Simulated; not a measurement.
Unnamed-code run on CaF2 (Fm-3m, 3 atoms in the cell): self-consistent single point.

Method of the run: HSE06, default PAW files made with PBE (plane waves; the unnamed code).

```
CELL_PARAMETERS angstrom
      0.00000     2.73541     2.73541
      2.73541     0.00000     2.73541
      2.73541     2.73541     0.00000
ATOMIC_POSITIONS crystal
  Ca 0.00000 0.00000 0.00000
  F  0.75000 0.75000 0.75000
  F  0.25000 0.25000 0.25000
```

Reference input (self-consistent single point, DFT, HSE06, plane waves, default PAW files made with PBE): basis.ecutwfc = 420 eV; kpoints.mp_grid.grid = 7 7 7; hamiltonian.xc = hse06; hamiltonian.pseudopotentials = {kind: paw} (the program's default PAW files); scf.occupations.method = fixed. This run's input differs from it in these lines:

Unnamed-code input:
```diff
@@ -11,3 +11,3 @@
 basis:
-  ecutwfc: 420.0
+  ecutwfc: 485.0
 kpoints:
```

Output, abridged:

```
   [... inner SCF lines left out ...]
SCF 1 stopped early in 2 iterations: F = -3439.815059 eV  dr2 = 2.09e-5
Functional: x = pbe(κ = 0.804, μ = 0.2195149727645171) + 0.25 (exact − pbe) at short range (hse, ω = 0.20786987370883472 Å⁻¹), c = pbe(β = 0.06672455060314922); HSE06 as pw.x's `hse` composes it (authors' and Libxc's form: `xc: wpbeh`)
Exchange kernel: α = 0.2500, screened, ω = 0.2079 Å⁻¹, Wigner–Seitz truncation, v(0) = 1046.8907 eV·Å³, q-mesh 7×7×7, nearest image of the exchange supercell L = 27.08 Å, pair-density grid 18×18×18, without the augmentation charges, whose exchange [...]
SCF 2 stopped early in 7 iterations: F = -3440.373230 eV  dr2 = 3.30e-7
hybrid outer 1: dexx = +1.006e-2 eV, tail = 1.24e-5 eV
Exchange kernel: α = 0.2500, screened, ω = 0.2079 Å⁻¹, Wigner–Seitz truncation, v(0) = 1046.8907 eV·Å³, q-mesh 7×7×7, nearest image of the exchange supercell L = 27.08 Å, pair-density grid 18×18×18, without the augmentation charges, whose exchange [...]
SCF 3 converged in 3 iterations: F = -3440.373368 eV  dr2 = 3.25e-9
hybrid outer 2: dexx = +2.331e-7 eV, tail = 1.20e-8 eV, Δε = 9.96e-4 eV (about 3.30e-5 eV left of the loop's levels)
hybrid SCF converged: 2 outer / 10 inner (+2 warm-up), last move |dexx| = 2.33e-7 eV, tail = 1.20e-8 eV
Stability not checked (fock_operator)
Free energy (F): -3440.373368 eV
Frozen-core exchange: fock
Internal energy: -3440.373368 eV  (E = F + TS)
E sigma→0 (E₀):  -3440.373368 eV
Fermi energy:    1.639500 eV
--- Forces (eV/Å), atoms counted from 1 ---
  atom   1  Ca    -0.00000000     0.00000000    -0.00000000
   [... zero for the other atoms too ...]
--- Stress (GPa, compression-positive) ---
       -0.147868       0.000000      -0.000000
       -0.000000      -0.147868      -0.000000
        0.000000       0.000000      -0.147868
  P = ⅓ Tr σ = -0.1479 GPa (-1.479 kbar)
  The stress holds the Pulay correction. Without it, at fixed plane waves, as pw.x and ABINIT print it: P = -0.1913 GPa
```

The run converged, with 12 iterations in all over 3 SCF loops. Against the reference run the free energy falls by 1.0 meV/atom, the pressure stays at -0.15 GPa and the gap on the mesh stays at 9.369 eV.

The starting cell comes from a database of computed structures (which also holds hypothetical and non-ambient phases and stackings), without a prior relaxation at this level. Its lattice was rescaled by a random factor within 2.5 % of one. The unnamed code's pressure includes its estimate of the finite-basis (Pulay) stress.

Cost on one core of a shared machine: roughly 40 s.
